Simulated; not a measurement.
C: point defects

Base system: a 16-atom supercell of C in the diamond structure (space group Fd-3m, No. 227; a = 3.572 Å) at its relaxed geometry.

One neutral defect a cell, atoms relaxed at fixed cell.

Level of theory: PBE, no spin-orbit coupling, earlier PAW set.

| change | pressure | largest displacement of a host atom from its site in the perfect cell |
|---|---|---|
| perfect supercell | 0.0 GPa | – |
| Ru on a C site, symmetric start | 69.3 GPa | 0.20 Å |
| C vacancy, symmetric start | -0.4 GPa | 0.11 Å |
| Se on a C site | ___ | ___ |
| Li interstitial (started 1.46 Å from the nearest host atom), symmetric start | 30.9 GPa | 0.07 Å |
| B on a C site | ___ | ___ |

**Question.** What belongs in the blanks?

**Answer.** 
- Se on a C site, pressure: 66.5 GPa
- Se on a C site, largest displacement of a host atom from its site in the perfect cell: 0.22 Å
- B on a C site, pressure: 8.3 GPa
- B on a C site, largest displacement of a host atom from its site in the perfect cell: 0.03 Å

Other magnetic orders, which the real material may have, were not ruled out. The cell is small, so the values are those of an ordered compound at a high defect concentration; dilute-limit values will differ. The mesh was chosen for an insulator and is coarse for the gapless case. Defects with a symmetric start kept the site's symmetry and may sit on a saddle; the others started slightly shaken. Starting moments died away, wholly or in part, for Ru on a C site, C vacancy, Se on a C site and Li interstitial (started 1.46 Å from the nearest host atom) and more; another magnetic solution may exist.
